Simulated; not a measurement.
I on the 1x1 (0001) surface of hcp Co, ferromagnetic, one in a 2x2 cell, energies for each (21.5 Å²). Energies are against ½ I2(g), without zero-point or thermal terms; each row is named by its start.

These are PBE (plane waves to 420 eV, PAW) values and carry that method's errors.

Model: 17-atom slab, 6.0 Å thick at the start under the adsorbate (thin: gaps and levels are the slab's own), 7x7x1 mesh, Fermi-Dirac 0.1 eV, dipole correction, 8 atoms held, the rest relaxed; each run with such symmetry as its start has; spin-polarised, no spin-orbit, no U, no dispersion correction.

A negative adsorption energy means that the adsorbate is more stable on the surface than in its reference. Starts that drift may end in the same place. Heights count from the host atoms within 0.3 Å of the top one.

```json
[
 {"starting site": "top Co", "E_ads (eV)": "-1.44", "height (Å)": "2.46", "nearest host atom (Å)": "Co 2.47", "bonded to": "Co", "Δ work function (eV)": "-0.03", "lateral drift (Å)": "0.0", "moment (μB)": "26.8"},
 {"starting site": "hollow Co-Co-Co", "E_ads (eV)": "-1.88", "height (Å)": "2.22", "nearest host atom (Å)": "Co 2.64", "bonded to": "3 Co", "Δ work function (eV)": "-0.63", "lateral drift (Å)": "0.0", "moment (μB)": "26.6"},
 {"starting site": "hollow Co-Co-Co over Co at depth 2.0 Å", "E_ads (eV)": "-1.87", "height (Å)": "2.22", "nearest host atom (Å)": "Co 2.64", "bonded to": "3 Co", "Δ work function (eV)": "-0.61", "lateral drift (Å)": "0.0", "moment (μB)": "26.7"},
 {"starting site": "bridge Co-Co (span 2.5 Å)", "E_ads (eV)": "-1.88", "height (Å)": "2.22", "nearest host atom (Å)": "Co 2.64", "bonded to": "3 Co", "Δ work function (eV)": "-0.63", "lateral drift (Å)": "0.7", "moment (μB)": "26.6"}
]
```
